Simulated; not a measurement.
# AlAs: thickness series

The reference is AlAs in the zinc blende structure (space group F-43m, No. 216; a = 5.728 Å). Axes: x, y, z lie along the cube axes.

Free-standing slabs (2 atom(s) a layer) normal to [110] with 15 Å of vacuum; in-plane cell held at bulk.

Method: PBE, PAW, 420 eV (no spin-orbit coupling).

Task: Only one of these has a direct gap. Which?
A) 1 layer
B) 6 layers
C) 5 layers
D) 3 layers

Result: A, 1 layer. Computed: 5 layers: indirect, Γ → X; 6 layers: indirect, Γ → X; 1 layer: direct at U; 3 layers: indirect, Γ → X

Whether these cells are dynamically stable was not tested. k-point labels follow each cell's own Brillouin zone.
